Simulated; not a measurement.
A self-consistent single point of ZnO (P6_3mc, 4 atoms in the cell) with the unnamed code.

Computed with PBE0, default PAW files made with PBE (plane waves; the unnamed code).

```xyz
4
Lattice="3.2623 0.0000 0.0000 -1.6311 2.8252 0.0000 0.0000 0.0000 5.2623" Properties=species:S:1:pos:R:3 pbc="T T T"
Zn     1.6311     0.9417     2.6342
Zn     0.0000     1.8835     0.0031
O      1.6311     0.9417     4.6293
O      0.0000     1.8835     1.9982
```

Reference input (self-consistent single point, DFT, PBE0, plane waves, default PAW files made with PBE): basis.ecutwfc = 420 eV; kpoints.mp_grid.grid = 6 6 3; hamiltonian.xc = pbe0; hamiltonian.pseudopotentials = {kind: paw} (the program's default PAW files); scf.occupations.method = fixed. This run's input differs from it in these lines:

Unnamed-code input:
```diff
@@ -14,3 +14,3 @@
 kpoints:
-  mp_grid: { grid: [6, 6, 3] }
+  mp_grid: { grid: [8, 8, 4] }
 hamiltonian:
```

Output (repeated stretches shortened):

```
   [... inner SCF lines left out ...]
SCF 1 stopped early in 3 iterations: F = -7773.697089 eV  dr2 = 1.23e-5
Functional: x = 0.75 pbe(κ = 0.804, μ = 0.2195149727645171) + 0.25 exact, c = pbe(β = 0.06672455060314922)
Exchange kernel: α = 0.2500, full range, Wigner–Seitz truncation, v(0) = 18430.8168 eV·Å³, q-mesh 8×8×4, nearest image of the exchange supercell L = 21.05 Å, …
SCF 2 stopped early in 7 iterations: F = -7773.728308 eV  dr2 = 6.10e-6
hybrid outer 1: dexx = +3.353e-2 eV, tail = 1.05e-4 eV
Exchange kernel: α = 0.2500, full range, Wigner–Seitz truncation, v(0) = 18430.8168 eV·Å³, q-mesh 8×8×4, nearest image of the exchange supercell L = 21.05 Å, …
SCF 3 converged in 5 iterations: F = -7773.727169 eV  dr2 = 4.42e-9
hybrid outer 2: dexx = +1.759e-6 eV, tail = 4.77e-8 eV, Δε = 4.86e-3 eV (about 1.38e-4 eV left of the loop's levels), ΔF = 6.74e-4 eV/Å (tail 2.89e-4)
hybrid SCF converged: 2 outer / 12 inner (+3 warm-up), last move |dexx| = 1.76e-6 eV, tail = 4.77e-8 eV
Stability not checked (fock_operator)
Free energy (F): -7773.727168 eV
Frozen-core exchange: fock
Internal energy: -7773.727168 eV  (E = F + TS)
E sigma→0 (E₀):  -7773.727168 eV
Fermi energy:    5.284244 eV
--- Forces (eV/Å), atoms counted from 1 ---
  atom   1  Zn    -0.00000000     0.00000000    -0.01399380
  atom   2  Zn     0.00000000    -0.00000000    -0.01399380
  atom   3  O     -0.00000000    -0.00000000     0.01397505
  atom   4  O     -0.00000000     0.00000000     0.01397505
--- Stress (GPa, compression-positive) ---
       -2.283095       0.000000      -0.000000
        0.000000      -2.283095       0.000000
       -0.000000       0.000000      -2.518924
  P = ⅓ Tr σ = -2.3617 GPa (-23.617 kbar)
  The stress holds the Pulay correction. Without it, at fixed plane waves, as pw.x and ABINIT print it: P = -2.9694 GPa
```

The run converged, with 15 iterations in all over 3 SCF loops. Against the reference run the free energy is nearly the same (within 1 meV/atom), the pressure stays at -2.36 GPa, the largest force stays at 0.014 eV/Å and the gap on the mesh goes from 3.158 to 3.146 eV.

The starting cell comes from a database of computed structures (which also holds hypothetical and non-ambient phases and stackings), without a prior relaxation at this level. Its lattice was rescaled by a random factor within 2.5 % of one. The unnamed code's pressure includes its estimate of the finite-basis (Pulay) stress. Without the estimate this run gives -2.97 GPa.

Cost on one core of a shared machine: roughly 2 min.
